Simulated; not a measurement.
By hand: formation energy of CdSe (wurtzite, P6₃mc) from the elements

We look at the formation energy of CdSe (wurtzite, P6₃mc) from the elements. Reaction: Se (P3₁21) + Cd (hcp) → CdSe (wurtzite). The sign is products less reactants. The value is per atom of the solid.

CdSe (wurtzite, P6₃mc), 4 atoms in the cell, strained: lattice held at the given values. Conventional cell: a = b = 4.346 Å, c = 7.090 Å, α = β = 90.00°, γ = 120.00°.

Setting: static, neutral cells (PAW) whose structures rest at the PBE+D3(BJ) level. The program runs with its PAW set soft_1.

Total energies of the cells in eV, at zero smearing width. They compare only within one column; the weights balance every element.

```tsv
cell	atoms	weight	PBE+D3(BJ)
CdSe (wurtzite)	4	+3/2	-27450.97228
Se (P3₁21)	3	−1	-16408.24948
Cd (hcp)	2	−3/2	-16509.91920
```

PBE+D3(BJ): 3/2 × (-27450.97228) − (-16408.24948) − 3/2 × (-16509.91920) = -3.330 eV; dividing by 6 atoms gives -0.56 eV/atom.

What follows from the PBE+D3(BJ) value: A formula unit of CdSe has 2 atoms, so it forms with -0.5550 × 2 = -1.110 eV, or -107.1 kJ/mol at 96.485 kJ/mol per eV.
